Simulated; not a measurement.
Take PbS (space group Cmcm, No. 63; a = 4.129 Å, b = 11.736 Å, c = 4.260 Å; a cell from a computed database, its experimental status unchecked; a molecular crystal) as the base. Axes: x, y, z lie along a, b, c of the conventional cell.

Structures relaxed with DFT with r2SCAN+rVV10, PAW potentials and a 500 eV plane-wave cutoff, without spin-orbit coupling, earlier PAW set.

Base:

Simulated powder pattern, Cu Kα1, λ = 1.54056 Å (kinematic, ideal powder, no thermal factors, no anomalous dispersion; the 8 strongest lines at most, above 2 %, up to 2θ = 90°):

```json
[
 {"2θ (°)": "22.81", "I/Imax (%)": "51", "hkl": "(110)"},
 {"2θ (°)": "25.82", "I/Imax (%)": "76", "hkl": "(021)"},
 {"2θ (°)": "30.44", "I/Imax (%)": "48", "hkl": "(040)"},
 {"2θ (°)": "31.08", "I/Imax (%)": "100", "hkl": "(111)"},
 {"2θ (°)": "31.48", "I/Imax (%)": "24", "hkl": "(130)"},
 {"2θ (°)": "38.05", "I/Imax (%)": "44", "hkl": "(131)"},
 {"2θ (°)": "49.49", "I/Imax (%)": "33", "hkl": "(151)"},
 {"2θ (°)": "51.55", "I/Imax (%)": "26", "hkl": "(221)"}
]
```

After one change:

Simulated powder pattern, Cu Kα1, λ = 1.54056 Å (kinematic, ideal powder, no thermal factors, no anomalous dispersion; the 8 strongest lines at most, above 2 %, up to 2θ = 90°):

| 2θ (°) | I/Imax (%) |
|---|---|
| 23.93 | 54 |
| 25.82 | 85 |
| 30.44 | 53 |
| 31.93 | 100 |
| 38.76 | 52 |
| 50.07 | 29 |
| 53.08 | 23 |
| 53.78 | 25 |

Which change produced these results?
A. biaxial strain −0.79 %, plane normal [001], relaxed out of plane
B. uniaxial strain ε_xx = −5.13 %
C. uniaxial stress, 2 GPa compression along z
D. isotropic strain +3.71 %

B, uniaxial strain ε_xx = −5.13 %. Its volume per atom is 24.48 Å³ against 25.81 Å³, and its space group is Cmcm (No. 63).

Beyond what the load breaks, stability against distortions was not tested. This is not the structure that PbS has at room temperature and ambient pressure.
